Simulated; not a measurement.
## ZnSnP2 with two functionals, Sn → Be

Base system: ZnSnP2 in the chalcopyrite structure (space group I-42d, No. 122; a = 5.702 Å, c = 11.436 Å).

(Cell as relaxed with PBE.)

Levels (PAW): PBE (420 eV, spin-orbit coupling left out); r2SCAN (500 eV, spin-orbit coupling left out).

Each level relaxes its own structure.

```json
[
 {"base": "volume per atom", "PBE": "23.24 Å³", "r2SCAN": "22.60 Å³"},
 {"base": "lattice parameter a", "PBE": "5.702 Å", "r2SCAN": "5.650 Å"},
 {"base": "band gap", "PBE": "0.68 eV", "r2SCAN": "1.25 eV"}
]
```

Perturbation: full substitution Sn → Be; the structure is relaxed again.

| quantity | PBE | r2SCAN |
|---|---|---|
| volume per atom | 16.68 Å³ | 16.46 Å³ |
| c/a ratio | 2.680 | 2.677 |
| band gap | zero | zero |

PBE's volume per atom lies 0.213 Å³ above r2SCAN's (1.3 %); PBE's c/a ratio lies 0.003 above r2SCAN's; the two agree on the band gap. Neither level is exact; r2SCAN is the comparison here, not a measurement.

Stability against distortions was not tested. As relaxed here, BeZnP2 is a hypothetical phase, not in the database extracts checked. All final runs are without spin polarisation. BeZnP2 changed shape or symmetry markedly on relaxing and may have left the parent's structure type.
